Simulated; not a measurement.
A run: Li2O with a change (Li interstitial (started 1.98 Å from the nearest host atom)); PBEsol/PAW, without spin-orbit coupling.

Input:

Input:
```yaml
crystal:
  lattice:
    - [2.2899745669, 4.5799491338, 2.2899745669]
    - [2.2899745669, -4.5799491338, 2.2899745669]
    - [4.5799491338, 2.2899745669, -2.2899745669]
  atoms:
    - { symbol: O, position: [0.1619810495, 0.4977335997, 0.6690249955], spin: 0 }
    - { symbol: O, position: [-0.0051766958, 0.001930881, 0.0034153884], spin: 0 }
    - { symbol: O, position: [0.3368097696, -0.0004218917, 0.3297603471], spin: 0 }
    - { symbol: O, position: [0.6596517934, -0.003774288, 0.6663936505], spin: 0 }
    - { symbol: O, position: [0.4996958437, 0.4937629547, 0.0055441007], spin: 0 }
    - { symbol: O, position: [0.8280254554, 0.4975767345, 0.331024677], spin: 0 }
    - { symbol: Li, position: [0.5413906154, 0.6176877097, 0.6626245938], spin: 0 }
    - { symbol: Li, position: [0.3666425018, 0.1221008499, 0.0035666722], spin: 0.5 }
    - { symbol: Li, position: [0.6984162149, 0.1267165934, 0.34005015], spin: 0.5 }
    - { symbol: Li, position: [0.0441610307, 0.128283123, 0.6627063407], spin: 0.5 }
    - { symbol: Li, position: [0.8753680842, 0.6285160904, 0.0085540183], spin: 0 }
    - { symbol: Li, position: [0.2035007854, 0.6256682735, 0.3392319325], spin: 0.5 }
    - { symbol: Li, position: [0.2889495614, 0.8763421888, 0.6702158248], spin: 0 }
    - { symbol: Li, position: [0.1247280939, 0.3727748972, -0.0038109256], spin: 0.5 }
    - { symbol: Li, position: [0.4630516682, 0.3753501853, 0.3268651739], spin: 0.5 }
    - { symbol: Li, position: [0.7920704966, 0.3747634276, 0.6673307137], spin: 0.5 }
    - { symbol: Li, position: [0.6234086596, 0.8716861291, 0.0004724097], spin: 0 }
    - { symbol: Li, position: [0.955100184, 0.8758563151, 0.3351165576], spin: 0.5 }
    - { symbol: Li, position: [0.0765549595, 0.251696615, 0.3347818878], spin: 0.5 }
basis: { ecutwfc: 420, ecutrho_ratio: 4, xc_grid: 2, fft_grid_basis: typed }
kpoints: { mp_grid: { grid: [5, 5, 5] } }
hamiltonian:
  xc: pbesol
  dispersion: none
  pseudopotentials: { kind: paw }
magnetization: { spin_polarized: true }
scf: { occupations: { method: fermi_dirac, width: 0.01 } }
relax: { f_tol: 0.02, max_steps: 45 }
output: { forces: true, stress: true }
checkpoint: { write: state.ck, write_every: 1000 }
```

Output (explanatory and most iteration lines left out):

```
Relaxation: its limit of steps is 45 (relax.max_steps)
Pseudopotential: O, paw, valence charge 6
Pseudopotential: Li, paw, valence charge 3
Crystal: 19 atoms, lattice volume = 144.103 Å³
Basis set: ecut = 420 eV, 2803 PW (Γ), exchange–correlation on 80×80×80 points (8 copies of the dense FFT grid, shifted against one another)
Bands: 59, of which v1, the nominal top of the filled ones, is band 38 counted from 1 (37 counted from 0)
Symmetry: 1 space group operations
Space group: P1 (ITA 1), of the structure as read, at distance tolerance 5.2e-5 Å
k-points: 63 of 125 (time reversal used)
Functional: x = pbesol(κ = 0.804, μ = 0.12345679012345678), c = pbesol(β = 0.046)
SCF iter   1: F=—  HF=-6016.166431 eV  |F-HF|=—  |Δ(HF+E_count)|=         —  Δρ=7.43e-2 (↑5.03e-2 ↓7.43e-2)  dr2=4.22e0  dr2_m=4.21e0  M=0.568 μB ∫|m|=0.761 μB  β_m=0.30  ethr=3.10e-3  ⟨swp⟩=7.7  Hψ=38040  notcnv=0  defer=644
spin=Collinear: Kerker preconditioning applied to the charge; magnetization (m = ρ↑ − ρ↓) channel mixes plain (no charge-response kernel on spin).
SCF iter   2: F=—  HF=-6016.500376 eV  |F-HF|=—  |Δ(HF+E_count)|=   3.34e-1  Δρ=5.23e-2 (↑3.35e-2 ↓5.23e-2)  dr2=2.14e0  dr2_m=2.09e0  M=0.537 μB ∫|m|=0.691 μB  β_m=0.30  ethr=3.10e-3  ⟨swp⟩=2.0  Hψ=9616  notcnv=0  defer=1632
spin-set hold released at iteration 8 (site moments contracting)
SCF 1 converged in 20 iterations: F = -6017.221187 eV  dr2 = 5.79e-9
relax step   1: F+E_penalty+E_count = -6017.22118665 eV  Δ(F+E_penalty+E_count) = +0.000e0 eV  max|allowed force component| = 1.547e0 eV/Å  Δτ_max = 0.0000 Å  (20 SCF iters, dr2 threshold 1.00e-5 eV, accepted)
Crystal: 19 atoms, lattice volume = 144.103 Å³
SCF iter   1: F=—  HF=-6018.097838 eV  |F-HF|=—  |Δ(HF+E_count)|=         —  Δρ=1.48e-2 (↑8.35e-3 ↓1.48e-2)  dr2=1.60e-1  dr2_m=1.49e-1  M=0.245 μB ∫|m|=0.315 μB  β_m=0.30  ethr=2.14e-4  ⟨swp⟩=1.0  Hψ=28584  notcnv=0  defer=1767
spin=Collinear: Kerker preconditioning applied to the charge; magnetization (m = ρ↑ − ρ↓) channel mixes plain (no charge-response kernel on spin).
SCF iter   2: F=—  HF=-6018.252371 eV  |F-HF|=—  |Δ(HF+E_count)|=   1.55e-1  Δρ=1.09e-2 (↑6.11e-3 ↓1.09e-2)  dr2=1.04e-1  dr2_m=8.05e-2  M=0.248 μB ∫|m|=0.298 μB  β_m=0.65  ethr=2.13e-4  ⟨swp⟩=1.6  Hψ=5578  notcnv=0  defer=1767
the starting moments were not kept: the SCF closed with an absolute magnetisation of 2.6e-1 μB, where they sum to 4.5 μB in size (9 sites) …
SCF 2 converged in 6 iterations: F = -6018.392460 eV  dr2 = 2.11e-5
relax step   2: F+E_penalty+E_count = -6018.39245984 eV  Δ(F+E_penalty+E_count) = -1.171e0 eV  max|allowed force component| = 7.408e-1 eV/Å  Δτ_max = 0.0825 Å  (6 SCF iters, dr2 threshold 1.00e-4 eV, accepted)
Crystal: 19 atoms, lattice volume = 144.103 Å³
SCF iter   1: F=—  HF=-6018.396832 eV  |F-HF|=—  |Δ(HF+E_count)|=         —  Δρ=1.56e-2 (↑9.05e-3 ↓1.56e-2)  dr2=2.69e-1  dr2_m=1.77e-1  M=0.281 μB ∫|m|=0.359 μB  β_m=0.30  ethr=2.02e-3  ⟨swp⟩=4.6  Hψ=19255  notcnv=0  defer=1046
spin=Collinear: Resta preconditioning applied to the charge; magnetization (m = ρ↑ − ρ↓) channel mixes plain (no charge-response kernel on spin).
SCF iter   2: F=—  HF=-6018.555670 eV  |F-HF|=—  |Δ(HF+E_count)|=   1.59e-1  Δρ=1.13e-2 (↑6.64e-3 ↓1.13e-2)  dr2=1.18e-1  dr2_m=9.57e-2  M=0.283 μB ∫|m|=0.338 μB  β_m=0.65  ethr=3.58e-4  ⟨swp⟩=1.2  Hψ=8677  notcnv=0  defer=2024
the starting moments were not kept: the SCF closed with an absolute magnetisation of 2.9e-1 μB, where they sum to 4.5 μB in size (9 sites) …
SCF 3 converged in 10 iterations: F = -6018.728270 eV  dr2 = 9.96e-8
relax step   3: F+E_penalty+E_count = -6018.72826979 eV  Δ(F+E_penalty+E_count) = -3.358e-1 eV  max|allowed force component| = 1.097e-1 eV/Å  Δτ_max = 0.0917 Å  (10 SCF iters, dr2 threshold 3.43e-5 eV, accepted)
Crystal: 19 atoms, lattice volume = 144.103 Å³
SCF iter   1: F=—  HF=-6018.727907 eV  |F-HF|=—  |Δ(HF+E_count)|=         —  Δρ=2.43e-3 (↑1.54e-3 ↓2.43e-3)  dr2=1.27e-2  dr2_m=4.08e-3  M=0.285 μB ∫|m|=0.297 μB  β_m=0.30  ethr=1.30e-4  ⟨swp⟩=3.2  Hψ=13168  notcnv=0  defer=2042
spin=Collinear: Kerker preconditioning applied to the charge; magnetization (m = ρ↑ − ρ↓) channel mixes plain (no charge-response kernel on spin).
SCF iter   2: F=—  HF=-6018.731231 eV  |F-HF|=—  |Δ(HF+E_count)|=   3.32e-3  Δρ=1.80e-3 (↑1.15e-3 ↓1.80e-3)  dr2=8.84e-3  dr2_m=2.18e-3  M=0.286 μB ∫|m|=0.295 μB  β_m=0.65  ethr=1.69e-5  ⟨swp⟩=1.0  Hψ=8579  notcnv=0  defer=2037
the starting moments were not kept: the SCF closed with an absolute magnetisation of 2.9e-1 μB, where they sum to 4.5 μB in size (9 sites) …
[...]
  atom  11  Li    -0.00082832    -0.00325056     0.00213442
  atom  12  Li    -0.00362619    -0.00089568    -0.00264929
  atom  13  Li     0.00110951     0.00435980    -0.00117171
  atom  14  Li     0.01891502    -0.00519998     0.00248738
  atom  15  Li     0.00628150    -0.01089179     0.00776785
  atom  16  Li     0.00410461    -0.00549728     0.01699707
  atom  17  Li    -0.00235840     0.00355161    -0.00088231
  atom  18  Li     0.00219795    -0.00091676     0.00284481
  atom  19  Li    -0.00050315     0.00294481     0.00046725
--- Stress (GPa, compression-positive) ---
        5.366580       0.210901      -0.206940
        0.210905       4.967249       0.213450
       -0.206940       0.213446       5.367031
  P = ⅓ Tr σ = 5.2336 GPa (52.336 kbar)
--- Relaxed structure (5 steps of the walk, 5 accepted, 0 SCFs on fresh bases) ---
  atoms:
    - { symbol: O, position: [0.15960796667173907, 0.49424097955316904, 0.6519639076931496] }
    - { symbol: O, position: [0.0018374748374917387, 0.00407827555126877, 0.016826839457865436] }
    - { symbol: O, position: [0.3143233310685064, 0.015090218255918922, 0.3343170842753695] }
    - { symbol: O, position: [0.6842718957084243, 0.004117329298724957, 0.6519424992820223] }
    - { symbol: O, position: [0.47723694497540037, 0.49425408142136384, 0.01685105554056926] }
    - { symbol: O, position: [0.8473113846920708, 0.48320803414767555, 0.3342461452965835] }
    - { symbol: Li, position: [0.5379894588581207, 0.6257953670591003, 0.6688121064210321] }
    - { symbol: Li, position: [0.39359179408067724, 0.11474044626025909, -0.022910450815712302] }
    - { symbol: Li, position: [0.6771286090386228, 0.11126260209901002, 0.33443842443837357] }
    - { symbol: Li, position: [0.03645666517413981, 0.11463751784854737, 0.691544444483141] }
    - { symbol: Li, position: [0.8723465379851266, 0.6258993888847044, -4.88563686881216e-5] }
    - { symbol: Li, position: [0.2177906608616167, 0.6533011446011139, 0.33435060245772485] }
    - { symbol: Li, position: [0.288894687319052, 0.8724042612636729, 0.6690719293462867] }
    - { symbol: Li, position: [0.1252114118087276, 0.3836807099776434, -0.023093176341634603] }
    - { symbol: Li, position: [0.4842385053217346, 0.3867832588380432, 0.33442377225469067] }
    - { symbol: Li, position: [0.767829354802789, 0.38372221022452113, 0.6917251345906331] }
    - { symbol: Li, position: [0.62369404275244, 0.8725333130154909, -0.0003450402911721606] }
    - { symbol: Li, position: [0.9440133710289091, 0.8451269925326241, 0.33438424585972315] }
    - { symbol: Li, position: [0.08055597441441138, 0.24937425736714794, 0.3343678410200425] }
```

With the extra Li the cell is metallic, but the 5×5×5 mesh is one chosen for the insulating host, so the small fractional moment (about 0.28 μB) may not be converged with k-points and smearing. Magnetic state unchecked against other starts. The lattice was held at that of the host, which leaves the cell under pressure. The cell is small, so the defect concentration is several per cent and the values are those of an ordered compound; dilute-limit values will differ.
